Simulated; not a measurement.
**YN: energy against volume**

YN (rock salt, Fm-3m, 13.996 Å³/atom and stress up to 0.01 GPa in the relaxed cell, cube axes along x, y and z) under an equal strain ε along all three axes. LDA in a plane-wave DFT program (PAW, default set), 420 eV, 12×12×12 Γ-centred mesh, Fermi-Dirac smearing 0.05 eV; ions are relaxed, or left where forces stay under 0.02 eV/Å, within the symmetry of each cell.

Here V stands for volume and E for E less E0.

```csv
volume (Å³/atom),E less E0 (meV/atom),pressure (GPa)
12.7736,?,?
13.1727,30.69,12.55
13.3754,16.96,9.09
13.5801,7.47,5.86
13.7869,1.88,2.83
13.9958,0.00,0.00
14.2068,1.78,-2.65
14.4199,6.95,-5.12
14.6351,15.38,-7.42
14.8524,26.90,-9.57
```

Fit E of the 9 rows that show it with the third-order Birch-Murnaghan form, a cubic in V^(-2/3). With u = V^(-2/3) - 0.172, the rows have u = 0.007288, 0.005472, 0.003684, 0.001922, 0.000187, -0.001522, -0.003205, -0.004864, -0.006498. Least squares gives E = 0.045 - 220.90·u + 604410·u² + 363153·u³. Residuals (row less fit): 0.011, -0.033, 0.018, 0.024, -0.025, 0.000, 0.000, 0.003, -0.001; standard error 0.024 (degrees of freedom: 5). Its minimum lies at u = 0.000183, so V0 = (0.172183)^(-3/2) = 14.00. There d²E/du² = 1209000 and d³E/du³ = 2179000, so B0 = (4/9) × 14.00^(-7/3) × 1209000 × 0.160218 = 182 GPa (the last factor turns the table's units into GPa), and B0' = 4 + (2/3) × 0.172183 × (2179000)/1209000 = 4.2. B0' rests on the cubic coefficient alone and has a standard error of 0.1 from these residuals.

Q: What does the fit predict for E at V = 12.7736, and how far is the calculated value from it?

A: u = 0.011003, so E = 0.045 - 220.90 × 0.011003 + 604410 × 0.011003² + 363153 × 0.011003³ = 71.272 meV/atom. The calculation gives 71.19 meV/atom, 0.082 meV/atom below the prediction (0.1 % of the range of E in the table). The row lies outside the fitted rows, so this is an extrapolation. From the scatter of the fitted rows alone, a prediction at this place has a standard error of 0.113 meV/atom, so the miss is 0.7 times that.

This level leaves no gap over 0.05 eV at strain -3.00, -2.00, -1.50, -1.00, -0.50, 0.00 %. Other structures, which can take over under pressure, weren't tried. The same form fitted to the pressure column gives B0' = 4.2; series where the two differ by over 0.4 aren't shown. Rows are the converged runs of the series near zero and its far end, less any whose ions stayed unrelaxed beside relaxed ones; series whose fitted rows scatter by over a few per cent of the range, as at a crossing or softening among them, aren't shown in this form.
